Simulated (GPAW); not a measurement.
A self-consistent single point of FeCo (Pm-3m, 2 atoms in the cell) with GPAW.

Level of theory: PBE, GPAW PAW datasets PBE (gpaw-data 1.0.1) (plane waves; GPAW).

The change in words: lattice scaled by 0.98. Reference geometry:
```yaml
crystal:
  lattice:
    - [2.78679, 0.00000, 0.00000]
    - [0.00000, 2.78679, 0.00000]
    - [0.00000, 0.00000, 2.78679]
  atoms:
    - { symbol: Fe, position: [0.00000, 0.00000, 0.00000], spin: 4.0 }
    - { symbol: Co, position: [0.50000, 0.50000, 0.50000], spin: 3.0 }
```
(The spins are starting values, not results.)

Reference input (self-consistent single point, DFT PBE, plane waves, GPAW PAW datasets PBE (gpaw-data 1.0.1)): spinpol = true; mode = pw; ecut = 800 eV; xc = PBE; kpts = 16 16 16; mesh shift (steps) = 0 0 0; occupations.name = methfessel-paxton; occupations.width = 0.05 eV; occupations.order = 0; nbands = -8; symmetry.symmorphic = false; symmetry.tolerance = 0.0005. This run's input differs from it in these lines:

```diff
@@ -5,5 +5,5 @@
 atoms = Atoms(['Fe', 'Co'],
-              cell=[[2.786792, 0.000000, 0.000000],
-                    [0.000000, 2.786792, 0.000000],
-                    [0.000000, 0.000000, 2.786792]],
+              cell=[[2.731056, 0.000000, 0.000000],
+                    [0.000000, 2.731056, 0.000000],
+                    [0.000000, 0.000000, 2.731056]],
               scaled_positions=[[0.000000, 0.000000, 0.000000],
```

Output, abridged:

```
     iter     time        total  log10-change:  magmom
                         energy   eigst   dens
iter:   1 --:--:--   -16.654739                   +7.0116
iter:   2 --:--:--   -17.117903   -1.19  -1.47    +5.4495
iter:   3 --:--:--   -17.176739   -2.06  -1.51    +4.4511
iter:   4 --:--:--   -17.187704   -2.48  -1.76    +4.3923
iter:   5 --:--:--   -17.192652   -3.29  -1.85    +4.3818
iter:   6 --:--:--   -17.880765   -2.00  -1.90    +4.3605
iter:   7 --:--:--   -17.234229   -2.05  -1.51    +4.3592
iter:   8 --:--:--   -17.208136   -3.43  -2.27    +4.3508
iter:   9 --:--:--   -17.208131   -4.48  -2.99    +4.3555
iter:  10 --:--:--   -17.208287c  -4.82  -3.15    +4.3594
iter:  11 --:--:--   -17.207726c  -4.88  -2.94    +4.3561
iter:  12 --:--:--   -17.208351c  -5.32  -3.03    +4.3561
iter:  13 --:--:--   -17.207713c  -4.99  -2.97    +4.3577
iter:  14 --:--:--   -17.207737c  -6.13  -3.18    +4.3572
   [... 3 lines left out ...]
iter:  18 --:--:--   -17.208003c  -6.71  -3.77    +4.3557
iter:  19 --:--:--   -17.208005c  -5.26  -3.73    +4.3548
iter:  20 --:--:--   -17.208046c  -5.85  -3.78    +4.3554
iter:  21 --:--:--   -17.208018c  -6.11  -3.76    +4.3554
iter:  22 --:--:--   -17.208021c  -7.77c -4.48c   +4.3553
Converged after 22 iterations.

Dipole moment: (-0.000000, -0.000000, -0.000000) |e|*Ang

Total magnetic moment: (0.000000, 0.000000, 4.355337)
Local magnetic moments:
   0 Fe ( 0.000000,  0.000000,  2.641498)
   1 Co ( 0.000000,  0.000000,  1.779714)

Energy contributions relative to reference atoms: (reference = -72522.164506)

Kinetic:        +33.115835
Potential:      -27.035384
External:        +0.000000
XC:             -23.344105
Entropy (-ST):   -0.001793
Local:           +0.056530
SIC:             +0.000000
--------------------------
Free energy:    -17.208917
Extrapolated:   -17.208021

Spin contamination: 0.101716 electrons
Showing only first 2 kpts
                      Up                     Down
 Kpt  Band  Eigenvalues  Occupancy  Eigenvalues  Occupancy
  0     6     10.29648    1.00000     13.03320    0.00000
   [... lines left out ...]

Fermi level: 12.21997

No gap
No difference between direct/indirect transitions
Energy (eV): -17.208021

Forces in eV/Ang:
  0 Fe   -0.00000   -0.00000   -0.00000
  1 Co    0.00000    0.00000    0.00000

Stress tensor:
    -0.210717     0.000000     0.000000
     0.000000    -0.210717     0.000000
     0.000000     0.000000    -0.210717
Stress (GPa, Voigt): [-33.7606 -33.7606 -33.7606   0.       0.       0.    ]
```

The run converged in 22 iterations. GPAW prints stress with tension positive. Against the reference run the free energy rises by 97.9 meV/atom, the pressure goes from 15.24 to 33.76 GPa and the size of the net moment goes from 2.22 to 2.18 μB/atom.

The starting cell comes from a database of computed structures (which also holds hypothetical and non-ambient phases and stackings), without a prior relaxation at this level. Its lattice was rescaled by a random factor within 2.5 % of one. For this run, on top of that: lattice scaled by 0.98. The magnetic order is the one reached from the typed start; others were not searched systematically. With a pressure of about 34 GPa the cell is away from its equilibrium volume at this level.
